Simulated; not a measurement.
N on the 1x1 (111) surface of rock-salt TiN (cut with top plane Ti), one in a 1x1 cell, energies for each (7.8 Å²). Energies are against ½ N2(g), without zero-point or thermal terms; each row is named by its start.

The numbers are results of PBE (plane waves to 420 eV, PAW), not measurements.

Model: 7-atom slab, 7.2 Å thick at the start under the adsorbate (thin: gaps and levels are the slab's own), 10x10x1 mesh, Fermi-Dirac 0.1 eV, dipole correction, 3 atoms held, the rest relaxed; each run with such symmetry as its start has; spin where the adsorbate may keep a moment, no spin-orbit, no U, no dispersion correction.

A negative adsorption energy means that the adsorbate is more stable on the surface than in its reference. Heights count from the host atoms within 0.3 Å of the top one.

```csv
starting site,E_ads (eV),height (Å),nearest host atom (Å),bonded to,Δ work function (eV),lateral drift (Å),moment (μB)
top Ti,2.17,1.75,Ti 1.75,Ti,3.79,0.0,0.4
over N at depth 1.1 Å,-1.16,0.85,Ti 1.93,3 Ti,1.94,0.0,–
hollow Ti-Ti-Ti over Ti at depth 2.3 Å,-1.76,0.77,Ti 1.90,3 Ti,1.96,0.0,–
bridge Ti-Ti (span 3.0 Å),-1.76,0.77,Ti 1.90,3 Ti,1.95,0.9,–
```
